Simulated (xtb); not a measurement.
xtb 6.7.1, GFN1-xTB: C[C](C)[Te]C(C)(C)C, charge 0, multiplicity 2, 23 atoms. The geometry is a generated start, not checked to be a minimum at this level.

| Quantity | Value |
|---|---|
| method | GFN1-xTB |
| --acc | 1 (default) |
| --etemp (K) | 300 (default) |
| detailed input (--input) | none: ANC optimiser, Lindh (1995) Hessian, microcycle=20, maxdispl=1.0, hlow=0.01 (default) |
| basis functions | 68 |
| valence electrons | 49 |

```xyz
23

C      2.1345     1.4220    -0.0606
C      1.8778    -0.0183     0.2288
C      3.0179    -0.9404    -0.0468
Te     0.3670    -0.6181     1.5424
C     -1.4151    -0.2058     0.2338
C     -1.0160     0.5970    -0.9870
C     -1.9608    -1.5604    -0.1888
C     -2.4397     0.5460     1.0637
H      1.3041     2.0507     0.2453
H      2.3152     1.5780    -1.1260
H      3.0320     1.7668     0.4648
H      3.2343    -0.9576    -1.1195
H      3.9349    -0.6081     0.4517
H      2.7969    -1.9556     0.2753
H     -0.1861     0.1234    -1.5089
H     -0.7230     1.6082    -0.7150
H     -1.8600     0.6653    -1.6751
H     -2.3071    -2.1274     0.6730
H     -2.8041    -1.4304    -0.8668
H     -1.1989    -2.1409    -0.7022
H     -3.3537     0.7052     0.4872
H     -2.6970    -0.0161     1.9611
H     -2.0532     1.5168     1.3697
```

Charge 0 and multiplicity 2 are set for this test and not shown to be the ground state. GFN-xTB has no spin term: --uhf 1 sets the occupations alone.

The structure is relaxed from this start with --opt LEVEL for the levels crude, sloppy, loose, lax, normal, tight, vtight, extreme, once each. Up to the end of the extreme run atoms move by at most 1.3 Å along an axis.

Task: Which level is enough to come within 5 meV of the tightest end point?

Result: normal: 59 cycles against 83, ending 0.72 meV above.

```csv
level,cycles,energy above the extreme run (meV),gradient norm (eV/Å)
crude,4,68,0.11
sloppy,4,68,0.11
loose,6,65,0.14
lax,15,58,0.081
normal,59,0.72,0.048
tight,65,0.26,0.010
vtight,81,under 0.01,0.0019
extreme,83,—,0.0020
```
